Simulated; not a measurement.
System: O vacancy in SrMoO4 (C2/c) (charge state +2). The step: one O atom jumps into the vacancy from a nearby O site (strongly reconstructed ends); the atom moves 3.13 Å along (0.21, -0.09, 0.70) of the unit cell; at the start one Mo stands off the lattice site; at the end one Mo stands off the lattice site; the moving atom starts with neighbours Mo at 1.78 Å and ends with Mo at 1.78 Å. DFT values are from the program (plane-wave PAW, 420 eV unless said) in a cell of 96 host sites, spin-restricted, static, with no finite-size correction. The charge state is imposed; whether it is stable for some Fermi level was not computed. Forms of the defect that were not tried may lie lower. For the PBE band: the saddle point's order was not checked.

```csv
Level,Forward barrier (eV),Cost of the band or of the saddle's single point
"CHGNet universal potential (has no charge state), its own band",0.50,-
"PBE, the Γ point alone, band relaxed",0.68,roughly 60 core-minutes
"PBE, a 2×2×2 k-point mesh shifted by half a step, same geometries",0.67,very roughly 12 core-minutes
```

The program is a code for electronic structure.
